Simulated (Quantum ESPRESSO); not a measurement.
# A short convergence ladder for a (100) slab of NbC (cut from a parent of space group no. 225; 8 atoms in the cell)

```xyz
8
Lattice="3.1513 0.0000 0.0000 0.0000 3.1513 0.0000 0.0000 0.0000 20.6849" Properties=species:S:1:pos:R:3 pbc="T T T"
C      0.0000     0.0000     7.0000
C      1.5756     1.5756     9.2283
C      0.0000     0.0000    11.4566
C      1.5756     1.5756    13.6849
Nb     0.0000     0.0000     9.2283
Nb     1.5756     1.5756     7.0000
Nb     0.0000     0.0000    13.6849
Nb     1.5756     1.5756    11.4566
```

Base method: PBE, GBRV 1.5 ultrasoft (PBE) pseudopotentials (plane waves; Quantum ESPRESSO 7.5).

Base settings: ecutwfc = 40 Ry; ecutrho = 320 Ry; occupations = smearing; smearing = fd; degauss = 0.0073499 Ry; mixing_mode = local-TF; potentials = {C: c_pbe_v1.2.uspp.F.UPF, Nb: nb_pbe_v1.uspp.F.UPF}; K_POINTS = automatic 7 7 1 0 0 0; conv_thr = 1e-10 Ry; mixing_beta = 0.3.

The count of work is k-points × plane waves × bands × iterations; it is no time. Core times come from one kind of shared machine, to one figure; runs under 30 s give none.

**The depth of the slab**

On a (100) slab of NbC (cut from a parent of space group no. 225; 4 atoms in the cell), and deeper slabs.

Surface energy = (E_slab − N e_bulk)/2A, with e_bulk from the bulk crystal on its finest mesh (455 k-points); errors per atom of slab and bulk, whose meshes differ, grow with N. The bulk cell stands at 5.5 GPa at this level, so the slab is strained in the plane.

The mesh stays at the base's, so the ladder's end is converged at best in this setting alone.

Only quantities that move along the ladder and can be compared are tabulated.

```tsv
atoms	unrelaxed surface energy (J/m²)	count of work / last	core time / last (rough)
4	1.692	0.13	0.2
8	1.739	0.35	0.3
16	1.706	1.0	1
```

Smallest size that holds the unrelaxed surface energy within 0.02 J/m²: not settled: the last two steps still differ by 0.033 J/m², over half the tolerance, so the ladder does not show it.

On the base run: the starting cell has typed, rounded lattice constants, without a prior relaxation at this level. The slab is cut from that crystal, and its faces are unrelaxed. Its lattice was rescaled by up to half a per cent. Spin polarisation is off. In the base run, forces exceed 1 eV/Å.
